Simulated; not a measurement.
# Response to strain in PtS

Consider PtS (space group P4_2/mmc, No. 131).

```xyz
4
Lattice="3.4751 0.0000 0.0000 0.0000 3.4751 0.0000 0.0000 0.0000 6.0673" Properties=species:S:1:pos:R:3 pbc="T T T"
Pt     0.0000     1.7376     0.0000
Pt     1.7376     0.0000     3.0336
S      0.0000     0.0000     1.5168
S      0.0000     0.0000     4.5505
```

Cartesian axes are those of the cell as printed.

Strains are applied to the cell and any free atomic positions relax.

The values are results of PBEsol (PAW, scalar-relativistic without spin-orbit coupling), not measurements.

Computed cases, in order: uniaxial strain ε_zz = −3.00 %; uniaxial strain ε_zz = −2.40 %; uniaxial strain ε_zz = −1.80 %; uniaxial strain ε_zz = −1.20 %; uniaxial strain ε_zz = −0.60 %; the unstrained base.

Q: Between which two neighbouring cases does the gap turn between direct and indirect?

A: Between uniaxial strain ε_zz = −2.40 % (0.74 eV, indirect, M → Z–R (55 % along)) and uniaxial strain ε_zz = −1.80 % (0.69 eV, direct at M). The whole series: uniaxial strain ε_zz = −3.00 %: 0.77 eV, indirect, M → Z–R (45 % along); uniaxial strain ε_zz = −2.40 %: 0.74 eV, indirect, M → Z–R (55 % along); uniaxial strain ε_zz = −1.80 %: 0.69 eV, direct at M; uniaxial strain ε_zz = −1.20 %: 0.63 eV, direct at M; uniaxial strain ε_zz = −0.60 %: 0.58 eV, direct at M; the unstrained base: 0.52 eV, direct at M.

Spin-orbit coupling, missing from the scalar runs, can matter with Pt. Whether these cells are dynamically stable was not tested.
